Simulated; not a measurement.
```
CELL_PARAMETERS angstrom
      2.71143     0.00000     0.00000
     -1.35572     2.34817     0.00000
      0.00000     0.00000    15.48288
ATOMIC_POSITIONS crystal
  Rh 0.00000 0.00000 0.99988
  Rh 0.66667 0.33333 0.14314
  Rh 0.33333 0.66667 0.28566
  Rh 0.00000 0.00000 0.42862
  Rh 0.66667 0.33333 0.57115
  Rh 0.33333 0.66667 0.71441
  Rh 0.66667 0.33333 0.85714
```

Calculation: PBE (plane waves to 420 eV, PAW). No spin–orbit coupling. Its k-point mesh 27×27×7, Fermi–Dirac width 0.1 eV.

Q: Which polytype is this, and how does it compare with the cubic form?

A: Rh 7H (hcccchc), stacking ACBACBC, hexagonality 29 %, space group P-3m1 (a stacking that need not occur in nature); +11 meV/atom against 3C, layer spacing over a = 0.8157 (ideal 0.8165).
